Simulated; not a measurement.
YB₂C₂ (P4_2/mmc), PBEsol, DFPT electron-phonon coupling, linearised Boltzmann equation. Phonon-limited resistivity 15.6 μΩ·cm at 300 K along y (a = (3.78, 0.00, 0.00) Å; b = (0.00, 3.78, 0.00) Å; c = (0.00, 0.00, 7.07) Å), 23.3 μΩ·cm at 400 K, current-weighted mean free path 10.2 nm, Drude plasma energy 5.15 eV.

Task: What temperature coefficient of resistance follows, and how does it compare with 1/T?

Result: (ρ₄₀₀ − ρ₃₀₀)/(100 K × ρ₃₀₀) = 4.94×10⁻³ K⁻¹, against 1/T = 3.33×10⁻³ K⁻¹ for a resistivity proportional to T. It lies higher because phonons are still being populated at 300 K; impurities would add a constant and lower it.

Task: Estimate the electronic thermal conductivity at 300 K by the Wiedemann-Franz law (L₀ = 2.44×10⁻⁸ W·Ω/K²).

Result: L₀T/ρ = 2.44×10⁻⁸ × 300/(15.6×10⁻⁸) = 46.9 W/(m·K). Inelastic scattering puts the true Lorenz number somewhat under L₀ near and below the Debye temperature.

Task: What is the classical skin depth at 10 GHz (nonmagnetic, μ₀ = 1.257×10⁻⁶ H/m)?

Result: δ = √(ρ/(π f μ₀)) = 1990 nm.

A metal at this level (no band gap). Only scattering by harmonic phonons is included (no impurities, grain boundaries, electron-electron scattering or thermal expansion). Spin-orbit coupling is left out. The run warned that the eigensolver left some states short of its tolerance. Halving the electron mesh (24x24x12) moves the resistivity by up to 2 % at 300 K, the mean free path by up to 2 %. Smearing 0.20 eV; phonons on a 4x4x2 q mesh, which this run doesn't test.

Computed structure with no diffraction record at hand here (it may be known, metastable or hypothetical): YB2C2 (P4_2/mmc).
